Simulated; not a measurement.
**A self-consistent single point of MoS2 (octahedral 1T-type layers, R3m, 3 atoms in the cell) with the unnamed code**

Computed with PBEsol, default PAW files made with PBE (plane waves; the unnamed code).

Input:

Unnamed-code input:
```yaml
crystal:
  lattice:
    - [1.60286400, 0.92541400, 6.35696000]
    - [-1.60286400, 0.92541400, 6.35696000]
    - [0.00000000, -1.85082800, 6.35696000]
  atoms:
    - { symbol: Mo, position: [0.00262200, 0.00262200, 0.00262200] }
    - { symbol: S, position: [0.24885000, 0.24885000, 0.24885000] }
    - { symbol: S, position: [0.75115000, 0.75115000, 0.75115000] }
basis:
  ecutwfc: 30.9 Ry
kpoints:
  mp_grid:
    grid: [12, 12, 12]
hamiltonian:
  xc: pbesol
  pseudopotentials:
    kind: paw
scf:
  occupations:
    method: fermi_dirac
    width: 0.0073 Ry
output:
  forces: true
  eigenvalues: true
  stress: true
```

The program printed (abridged):

```
WARN dft: RAYON_NUM_THREADS=1 ignored (pool sized by the plan → 1); use --threads N
basis.fft_grid_basis auto: the FFT boxes are laid along the combinations [[1, 0, -1], [0, 1, -1], [0, 0, 1]] of the cell's own vectors, 3.206, 3.206 and 6.621 …
Pseudopotentials: kind: paw
Pseudopotential: Mo, paw, valence charge 14
Pseudopotential: S, paw, valence charge 6
Crystal: 3 atoms, lattice volume = 56.576 Å³
Basis set: ecut = 420.4159175005146 eV, 1137 PW (Γ), FFT grids on a1−a3, a2−a3, a3, exchange–correlation on 48×48×90 points (8 copies of the dense FFT grid, shifted against one another)
Bands: 17, of which v1, the nominal top of the filled ones, is band 13 counted from 1 (12 counted from 0)
Symmetry: 6 space group operations
Space group: R3m (ITA 160), of the structure as read, at distance tolerance 3.8e-5 Å
k-points: 189 of 1728 (time reversal used)
PAW frozen core: Mo, regenerated for the run's functional, and the local potential with it
PAW frozen core: S, regenerated for the run's functional, and the local potential with it
Initial density: superposition of atomic densities (neutral atoms: chi_scale 0, normalization atom), corrected by the library's trained network
Initial wavefunctions: pseudopotential atomic-orbital guess
Eigensolver: davidson
Functional: x = pbesol(κ = 0.804, μ = 0.12345679012345678), c = pbesol(β = 0.046)
SCF iter   1: F=—  HF=-6669.267926 eV  |F-HF|=—  |Δ(HF+E_count)|=         —  Δρ=5.46e-3  dr2=1.25e-2  ethr=1.77e-3  ⟨swp⟩=5.1  Hψ=16876  notcnv=0
all-band conjugate gradients solve this SCF's bands
preconditioner: auto → LDOS
SCF iter   2: F=—  HF=-6669.266238 eV  |F-HF|=—  |Δ(HF+E_count)|=   1.69e-3  Δρ=1.93e-3  dr2=1.68e-3  ethr=4.80e-5  ⟨swp⟩=2.0  Hψ=6675  notcnv=0
SCF iter   3: F=—  HF=-6669.265630 eV  |F-HF|=—  |Δ(HF+E_count)|=   6.08e-4  Δρ=3.52e-4  dr2=7.51e-5  ethr=6.44e-6  ⟨swp⟩=2.0  Hψ=5205  notcnv=0
SCF iter   4: F=—  HF=-6669.265586 eV  |F-HF|=—  |Δ(HF+E_count)|=   4.42e-5  Δρ=1.02e-4  dr2=5.99e-6  ethr=2.89e-7  ⟨swp⟩=2.5  Hψ=5669  notcnv=0
SCF iter   5: F=—  HF=-6669.265585 eV  |F-HF|=—  |Δ(HF+E_count)|=   1.05e-6  Δρ=1.72e-5  dr2=2.53e-7  ethr=2.30e-8  ⟨swp⟩=3.0  Hψ=6305  notcnv=0
SCF iter   6: F=-6669.265585 eV  HF=-6669.265585 eV  |F-HF|=5.40e-9  |Δ(HF+E_count)|=   1.08e-7  Δρ=6.01e-6  dr2=2.41e-8  ethr=3.85e-10  ⟨swp⟩=5.6  Hψ=12988  notcnv=0
SCF 1 converged in 6 iterations: F = -6669.265585 eV  dr2 = 2.41e-8
SCF converged after 6 iterations
Free energy (F): -6669.265585 eV
Harris-Foulkes:  -6669.265585 eV  (|F-HF|=5.40e-9)
Internal energy: -6669.220305 eV  (E = F + TS)
E sigma→0 (E₀):  -6669.242945 eV
Entropy (-TS):   -0.045280 eV (-15.093 meV/atom)
Fermi energy:    10.077948 eV
--- Per-component energies (eV) ---
  E_band       = -177.309354
  E_kinetic    = 651.042804
  E_local      = -2026.632229  (includes V_loc(G=0)·N_el)
  E_nonlocal   = 201.476876
  E_hartree    = 776.392868
  E_xc         = -373.378645
  E_vxc        = -401.555836  (∫ρ·V_xc dr)
  E_paw        = -4311.645316  (= ΣΔE_a)
  E_vpaw       = -154.422561  (= ΣTr[D̂ρ^β])
  E_aug_tail   = 0.000047  (compensation charges beyond the density's cutoff)
  E_ewald      = -1586.809908
  E_core_change = 0.333198  (= ΣΔE_core)
  E_smearing   = -0.045280  (= −TS)
  E_closure    = -0.000000  (closes the sum)
  Σ components = -6669.265585   (vs F -6669.265585, Δ=0.00e0)
--- Forces (eV/Å), atoms counted from 1 ---
  atom   1  Mo     0.00000000    -0.00000000    -0.95693529
  atom   2  S      0.00000000     0.00000000     1.18614115
  atom   3  S      0.00000000    -0.00000000    -0.22922111
  max |Σ_I F_I| component: 1.52e-5 eV/Å
--- Stress (GPa, compression-positive) ---
       -7.352457       0.000000       0.000000
        0.000000      -7.352457       0.000000
        0.000000       0.000000      -7.678586
  P = ⅓ Tr σ = -7.4612 GPa (-74.612 kbar)
  The stress holds the Pulay correction. Without it, at fixed plane waves, as pw.x and ABINIT print it: P = -7.4726 GPa
--- Band table (eV; the first three rows and the last of 189) ---
  k-point 0: bands = ["-51.5589", "-25.6288", "-25.5440", "-25.5440", "-4.6288", "-3.2696", "3.4413", "6.4573", "6.4573", "8.2096", "8.8753", "9.2903", "9.2903", "10.0254", "10.0254", "13.1657", "13.1657"]
  k-point 1: bands = ["-51.5566", "-25.6244", "-25.5672", "-25.5494", "-4.5229", "-3.2394", "3.5839", "6.1614", "6.5135", "8.3067", "8.6317", "8.9297", "9.0270", "10.1261", "10.3699", "12.8678", "13.1072"]
  k-point 2: bands = ["-51.5505", "-25.6307", "-25.6117", "-25.5639", "-4.2212", "-3.1508", "3.9717", "5.6427", "6.6197", "7.3940", "8.3799", "8.4957", "8.9800", "10.2648", "10.7707", "12.5868", "13.0267"]
  k-point 188: bands = ["-51.5589", "-25.6289", "-25.5440", "-25.5440", "-4.3999", "-3.6183", "4.3312", "6.3319", "6.4722", "6.4722", "9.2996", "9.2996", "9.8228", "9.9365", "9.9365", "13.2615", "13.2615"]
```

The run converged in 6 iterations.

The starting cell comes from a database of computed structures (which also holds hypothetical and non-ambient phases and stackings), without a prior relaxation at this level. Its lattice was rescaled by up to half a per cent. The Mo atom was moved a little off its site on purpose, which lowers the symmetry from R-3m to R3m. Mo is octahedrally coordinated here and the bands overlap, so this isn't the semiconducting 3R polytype, which has the same space group but trigonal-prismatic layers. Spin polarisation is off. With a pressure of about -7 GPa the cell is away from its equilibrium volume at this level. Forces in this geometry exceed 1 eV/Å. The unnamed code's pressure includes its estimate of the finite-basis (Pulay) stress.
